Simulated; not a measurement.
The reference is VO2 in the rutile structure (space group P4_2/mnm, No. 136; ferromagnetic).

```cif
data_O4V2
_chemical_formula_sum 'V2 O4'
_space_group_name_H-M_alt 'P42/mnm'
_space_group_IT_number 136
_space_group_name_Hall '-P 4n 2n'
_cell_length_a 4.53721
_cell_length_b 4.53721
_cell_length_c 2.80312
_cell_angle_alpha 90.000
_cell_angle_beta 90.000
_cell_angle_gamma 90.000
loop_
_atom_site_label
_atom_site_type_symbol
_atom_site_symmetry_multiplicity
_atom_site_Wyckoff_symbol
_atom_site_fract_x
_atom_site_fract_y
_atom_site_fract_z
_atom_site_occupancy
V1 V 2 b 0.00000 0.00000 0.50000 1
O1 O 4 g 0.29897 0.29897 0.50000 1
```

The values are results of plane-wave PAW DFT at the PBEsol level (unnamed code 420 eV), no spin-orbit coupling, earlier PAW set, not measurements.

Base values:

```
Item                  Result
-------------------  -------
Lattice parameter a  4.537 Å
Band gap                zero
```

Modification: a hydrostatic pressure of 9 GPa.

### Question
What happens to the lattice parameter a and band gap?

### Answer
The lattice parameter a shrinks by 0.0506 Å (4.537 Å → 4.487 Å); the band gap remains zero.

The magnetic state is the one reached from the starting moments; the real material's order can differ, and small cells can't hold many antiferromagnetic ones. Load acts through the strain it causes; cell and atoms are relaxed under it. No phonon test of stability was made. No other phases were tried under pressure. No Hubbard U is applied, and correlation can decide whether such a compound is a metal. The base started in Pnnm and relaxed to P4_2/mnm at this level.
